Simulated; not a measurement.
Structures of equal composition on the (111)A surface of zinc-blende GaAs (Ga plane on top): 2x2 Mg adatom at H3; 2x2 Mg adatom at T4. The slabs share one bottom face, and each structure is named by its start. These are constructed structures in small cells; real faces may alloy, dewet or reconstruct in larger ones, and not all known structures of the face are among them. Slabs of about 14 Å with all that they carry, Fermi-Dirac smearing of 0.025 eV. Bottom of the slabs: H caps. Relaxed from the named starts with such symmetry as they have, on meshes of like density; energies extrapolated to zero smearing; no spin-orbit coupling, no U. Spin-polarised runs, if any, are marked in brackets, and their order is one that fits the cell; the others ran without spin. Where a second, spin-polarised start was run, the lower counts.

Host crystal: zinc-blende GaAs, with a band gap (PBE, scalar-relativistic without spin-orbit coupling).

All values below come from PBE (plane waves to 420 eV, PAW).

Q: Rank these by energy per 1x1 cell (lowest first), as PBE gives it.

A: 2x2 Mg adatom at H3 (0.000 eV [spin, 0.7 μB a cell], no gap over 0.04 eV on the mesh), 2x2 Mg adatom at T4 (0.012 eV [spin, 0.8 μB a cell], no gap over 0.04 eV on the mesh)
